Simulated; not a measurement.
Start of a relaxation of (CdS)4/(CdSe)6 wurtzite (0001) superlattice on CdSe:

```xyz
20
Lattice="4.3828 0.0000 0.0000 -2.1914 3.7956 0.0000 0.0000 0.0000 34.7266" Properties=species:S:1:pos:R:3 pbc="T T T"
Cd     0.0000     2.5304     0.0000
S      0.0000     2.5304     2.4932
Cd     2.1914     1.2652     3.3155
S      2.1914     1.2652     5.8087
Cd     0.0000     2.5304     6.6310
S      0.0000     2.5304     9.1242
Cd     2.1914     1.2652     9.9464
S      2.1914     1.2652    12.4397
Cd     0.0000     2.5304    13.2619
Se     0.0000     2.5304    15.9522
Cd     2.1914     1.2652    16.8394
Se     2.1914     1.2652    19.5296
Cd     0.0000     2.5304    20.4168
Se     0.0000     2.5304    23.1071
Cd     2.1914     1.2652    23.9943
Se     2.1914     1.2652    26.6845
Cd     0.0000     2.5304    27.5717
Se     0.0000     2.5304    30.2619
Cd     2.1914     1.2652    31.1491
Se     2.1914     1.2652    33.8394
```

Calculation: PBE (plane waves to 420 eV, PAW). Spin–orbit coupling is left out. Its k-point mesh 6×6×1, Fermi–Dirac width 0.01 eV.

Held fixed: cell quantities a, b, angles; free forces relaxed under 0.02 eV/Å.

Task: What does it relax into, and how much energy is released?

Result: The energy falls by 0.106 eV, and the end has space group P3m1, which the start had and the run cannot lower.

```xyz
20
Lattice="4.3828 0.0000 0.0000 -2.1914 3.7956 0.0000 0.0000 0.0000 34.6179" Properties=species:S:1:pos:R:3 pbc="T T T"
Cd     0.0000     2.5304     0.0092
S      0.0000     2.5304     2.5841
Cd     2.1914     1.2652     3.3011
S      2.1914     1.2652     5.8768
Cd     0.0000     2.5304     6.5897
S      0.0000     2.5304     9.1662
Cd     2.1914     1.2652     9.8788
S      2.1914     1.2652    12.4553
Cd     0.0000     2.5304    13.1694
Se     0.0000     2.5304    15.8629
Cd     2.1914     1.2652    16.7463
Se     2.1914     1.2652    19.4365
Cd     0.0000     2.5304    20.3227
Se     0.0000     2.5304    23.0122
Cd     2.1914     1.2652    23.8986
Se     2.1914     1.2652    26.5878
Cd     0.0000     2.5304    27.4744
Se     0.0000     2.5304    30.1637
Cd     2.1914     1.2652    31.0506
Se     2.1914     1.2652    33.7400
```
